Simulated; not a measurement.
# Fault energy of cubic ZnSe on sliding a {111} glide plane along <112>

Cell of 6 layers at fixed height, atoms free along the normal alone. Materials are held in the type named, stable or not.

Computed with PBE (plane waves to 420 eV, PAW). Spin–orbit coupling is left out; PBE gaps are too small against experiment.

| slide (a/6<112>) | γ (mJ/m²) |
|---|---|
| 0.2 | 326 |
| 0.4 | 626 |
| 0.5 | 665 |
| 0.6 | 630 |
| 0.8 | 340 |
| 1.25 | 1059 |
